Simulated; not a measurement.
**Element substitutions in InAs**

The parent structure is InAs in the zinc blende structure (space group F-43m, No. 216; a = 6.186 Å).

Each row replaces one element on all its sites; cell and atoms are relaxed.

Levels (PAW): PBE (420 eV, no spin-orbit coupling); PBEsol (420 eV, without spin-orbit coupling).

The base cell above is that of PBE; each level relaxes its own structures.

```csv
case,"volume per atom, PBE","volume per atom, PBEsol"
In → B,13.90 Å³,13.55 Å³
As → Sb,36.52 Å³,34.63 Å³
In → Ru,20.47 Å³,19.72 Å³
As → Ru,27.21 Å³,25.81 Å³
```

PBE lies above PBEsol in every row, by 0.36 Å³ to 1.89 Å³. They put the cases in the same order.

A substituted structure can be a hypothetical phase: it was relaxed in the symmetry of its start and not tested for stability. Run without spin polarisation: RuAs and InRu (both with an odd electron count), so a magnetic state was not tried for them.
